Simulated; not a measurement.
The starting structures come from a database of crystals and need not be the phases stable at ambient conditions.

# Evanescent states of HgI (I4/mmm, not sure to be the ambient phase, 4 atoms a cell, 34.9 Å³ an atom) along the normal of (100)

Calculation: PBEsol (plane waves, PAW).

No gap correction and no spin-orbit coupling; mid-gap values are interpolated between computed energies.

Energies count from the valence-band top; κ is the least over a 6×4 mesh across the current.

```json
[
 {"E (eV)": "0.04", "κ (1/Å)": "0.054", "where": "Γ"},
 {"E (eV)": "0.10", "κ (1/Å)": "0.097", "where": "Γ"},
 {"E (eV)": "0.17", "κ (1/Å)": "0.124", "where": "Γ"},
 {"E (eV)": "0.24", "κ (1/Å)": "0.144", "where": "Γ"},
 {"E (eV)": "0.32", "κ (1/Å)": "0.161", "where": "Γ"},
 {"E (eV)": "0.39", "κ (1/Å)": "0.174", "where": "Γ"},
 {"E (eV)": "0.46", "κ (1/Å)": "0.185", "where": "Γ"},
 {"E (eV)": "0.53", "κ (1/Å)": "0.195", "where": "Γ"},
 {"E (eV)": "0.59", "κ (1/Å)": "0.203", "where": "Γ"},
 {"E (eV)": "0.67", "κ (1/Å)": "0.210", "where": "off Γ"},
 {"E (eV)": "0.73", "κ (1/Å)": "0.214", "where": "off Γ"},
 {"E (eV)": "0.81", "κ (1/Å)": "0.217", "where": "off Γ"},
 {"E (eV)": "0.88", "κ (1/Å)": "0.219", "where": "off Γ"},
 {"E (eV)": "0.94", "κ (1/Å)": "0.222", "where": "off Γ"},
 {"E (eV)": "1.01", "κ (1/Å)": "0.217", "where": "off Γ"},
 {"E (eV)": "1.08", "κ (1/Å)": "0.195", "where": "off Γ"}
]
```

**Question.** How thick must the barrier be to attenuate the transmission by 10^6 when the electrodes' Fermi level lies at 0.59 eV, and what attenuation does that film give at 0.17 eV?

**Answer.** d = 6 ln 10 / (2 × 0.203) = 34.0 Å. At 0.17 eV it gives 6 × 0.124/0.203 = 3.7 decades.
